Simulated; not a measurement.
Cost and result by functional for the surface energy of the (101) surface of beta Mo2N in its 1x1 cell (cut with top plane Mo, bottom plane Mo), outermost plane spacing 0.94 Å in the ideal cut, in the program (plane waves, PAW). Single points on the PBE structure, on one kind of machine; costs are rough ratios of the slab run's core time (references not counted) to the cheapest single point. r2SCAN's cost holds its higher cutoff (500 against 420 eV). Differences are taken against r2SCAN for comparison alone: no measured value is at hand, so the table doesn't rank accuracy.

Slab: 18 atoms, Mo12N6, 10.4 Å thick at the start (thin: gaps and levels are the slab's own); k 10x8x1, smearing 0.1 eV, dipole-corrected; all atoms relaxed; held to the part of the start's symmetry that mesh and held atoms allow; no spin, no spin-orbit, no U. These notes are the PBE run's.

| functional | relative cost | surface energy (J/m²) | less r2SCAN (J/m²) |
|---|---|---|---|
| RPBE | 1 | 2.43 | -0.38 |
| LDA | 1 | 3.10 | 0.30 |
| PBEsol | 1 | 2.96 | 0.16 |
| r2SCAN | 2 | 2.81 | 0.00 |
| PBE (the relaxed run's value) | – | 2.64 | -0.17 |

The values span 0.68 J/m², while the single points' costs differ by a factor of roughly 2. Differences are of unrounded values.

The program is a code for electronic structure.
